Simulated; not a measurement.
```yaml
crystal:
  lattice:
    - [4.24647, 0.00000, 0.00000]
    - [-2.12323, 3.67755, 0.00000]
    - [0.00000, 0.00000, 31.94000]
  atoms:
    - { symbol: I, position: [0.66667, 0.33333, 0.27547] }
    - { symbol: Cd, position: [0.00000, 0.00000, 0.32979] }
    - { symbol: I, position: [0.33333, 0.66667, 0.38407] }
    - { symbol: Te, position: [0.00000, 0.00000, 0.48449] }
    - { symbol: Bi, position: [0.66667, 0.33333, 0.54042] }
    - { symbol: Te, position: [0.33333, 0.66667, 0.60584] }
    - { symbol: Bi, position: [0.00000, 0.00000, 0.67134] }
    - { symbol: Te, position: [0.66667, 0.33333, 0.72736] }
```

Values marked by level come from PBE+D3(BJ) (plane waves to 420 eV, PAW); PBE+D3(BJ) with spin-orbit coupling (plane waves to 420 eV, PAW); HSE06 (plane waves to 420 eV, PAW). Geometries and values that name no level are of the first. Values not marked SOC have no spin–orbit coupling. Its k-point mesh 9×9×1, Fermi–Dirac width 0.01 eV. HSE06 ran on meshes of its own (6×6×1); its edges and gaps are taken over the mesh and over extra points off it, mostly where PBE has its edges. A dipole correction is on.

Name the layers and their stacking, and give its binding, gap and band alignment.

Bi2Te3 (1×1) on CdI2 (1×1), started at antiparallel, shifted by (1/3,2/3) (CdI2 octahedral (1T); facing atoms over hollows or bridges; layers strained to one cell).
* **step of the vacuum level across the stack (top less bottom)**: +0.11 eV
* **in-plane strain of Bi2Te3 against the same sheet relaxed alone**: -2.5 %
* **interaction energy of the frozen layers**: -17.4 meV/Å²
* **interaction energy without the D3 term at this geometry**: +2.6 meV/Å²
* **PBE gap over the mesh and listed points off it**: 1.16 eV, indirect (lowest direct gap 1.47 eV)
* **valence and conduction edges under the vacuum level of the lower face**: 5.09 and 3.93 eV
* **HSE06 gap at the same geometry**: 1.72 eV
* **PBE+SOC gap at the same geometry**: 0.30 eV
* **valence and conduction offsets, upper less lower, from the shift of the potential inside the sheets**: +1.22 and +0.02 eV
* **pair of offsets from the separate layers' vacuum levels**: +1.10 and -0.10 eV
